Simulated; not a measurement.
Starting geometry of a relaxation of a model of amorphous Zr$_{20}$O$_{43}$Y$_{2}$, as a machine-learned potential (CHGNet) left it. It is a model cell: composition and starting density were chosen by hand, and all elements were melted together.

```
Y2Zr20O43
1.0
    9.45688     0.00000     0.00000
    0.00000     9.45688     0.00000
    0.00000     0.00000     9.45688
Zr O Y
20 43 2
Direct
  0.04540   0.12826   0.09353
  0.17998   0.52901   0.18975
  0.99471   0.99197   0.45229
  0.36455   0.22513   0.17109
  0.29313   0.70156   0.58078
  0.25266   0.37003   0.81576
  0.15560   0.75812   0.90688
  0.68305   0.62927   0.78850
  0.63749   0.75011   0.44858
  0.52532   0.89060   0.99744
  0.86296   0.26292   0.66570
  0.83772   0.94491   0.83449
  0.33465   0.86877   0.27223
  0.61900   0.26656   0.89222
  0.56707   0.54729   0.15656
  0.83077   0.39816   0.32721
  0.96502   0.63799   0.53355
  0.86357   0.75920   0.13957
  0.17924   0.28927   0.48433
  0.70910   0.08829   0.25098
  0.84527   0.72015   0.35768
  0.82828   0.16302   0.88049
  0.79100   0.54131   0.14737
  0.48285   0.08757   0.90463
  0.56998   0.66660   0.96912
  0.29393   0.65862   0.32558
  0.86154   0.72989   0.90801
  0.37940   0.28173   0.37837
  0.95638   0.22287   0.45508
  0.75932   0.42936   0.81045
  0.21735   0.04112   0.19730
  0.71110   0.95848   0.41782
  0.18636   0.07167   0.47994
  0.15359   0.30625   0.22688
  0.90958   0.02867   0.64978
  0.73381   0.93674   0.06298
  0.32526   0.81564   0.05315
  0.33393   0.22913   0.65388
  0.87154   0.23600   0.17496
  0.04128   0.49597   0.37398
  0.62739   0.88246   0.79630
  0.63237   0.20295   0.67014
  0.28382   0.48502   0.58234
  0.49181   0.03082   0.19763
  0.83256   0.45361   0.54740
  0.67815   0.25571   0.38267
  0.18572   0.54192   0.94997
  0.11153   0.80230   0.46759
  0.06697   0.71282   0.12388
  0.21486   0.22932   0.97464
  0.54865   0.76130   0.23041
  0.79265   0.73699   0.62388
  0.09672   0.67321   0.70548
  0.58282   0.29130   0.10660
  0.53013   0.63428   0.61827
  0.47123   0.41034   0.82327
  0.37558   0.45277   0.13869
  0.42993   0.86325   0.48104
  0.93513   0.97801   0.23806
  0.61937   0.52850   0.36880
  0.31143   0.83616   0.75879
  0.03691   0.95323   0.94589
  0.07057   0.32325   0.69635
  0.51731   0.38020   0.54683
  0.44758   0.02866   0.67164
```

Calculation: PBE, scalar-relativistic without spin-orbit coupling (plane waves to 420 eV, PAW). Sampling: the zone centre alone; Fermi-Dirac width 0.02 eV; no spin polarisation. The cell may change its volume, not its shape.

Neighbours within Zr-Zr 3.41 Å, Zr-O 2.76 Å, Zr-Y 3.58 Å, O-O 1.58 Å, O-Y 2.82 Å, Y-Y 3.74 Å count as bonded. Two cations that share two anions don't count as bonded, nor two that share one unless they lie closer than Zr-Zr 3.32 Å, Zr-Y 3.48 Å, Y-Y 3.64 Å.

Task: What does the relaxation do?

Result: The energy falls by 22 meV/atom in 15 steps, and the largest force component goes from 0.61 to 0.017 eV/Å. The calculation finished and met its thresholds. The volume changes by -6.6 %, to 790.3 Å³ (the energy change holds a step of up to some meV/atom where a fresh plane-wave basis is taken at the new cell). Stress components of up to 2.1 GPa stay. Mean coordination at one set of cut-offs (metal atoms count anions alone where O, N, F or Cl are present): Zr 6.45 to 6.90, O 3.33 to 3.53, Y 7.00 to 7.00.

Task: Which 12 atoms move most, and how (Å, apart from the cell's own change and a common shift)?

Result: 
```
atom     dx     dy     dz
----  -----  -----  -----
O51    0.69   0.11   0.07
O26    0.46  -0.15  -0.31
O57   -0.21  -0.04  -0.46
O33   -0.03  -0.22  -0.44
Zr17   0.19  -0.36   0.22
O63   -0.08   0.39  -0.21
O21    0.31   0.03   0.28
O48    0.34  -0.20  -0.14
Zr3   -0.14  -0.38   0.00
Zr13  -0.33   0.14   0.17
O50   -0.21   0.01  -0.31
Zr15  -0.33   0.07   0.14
```
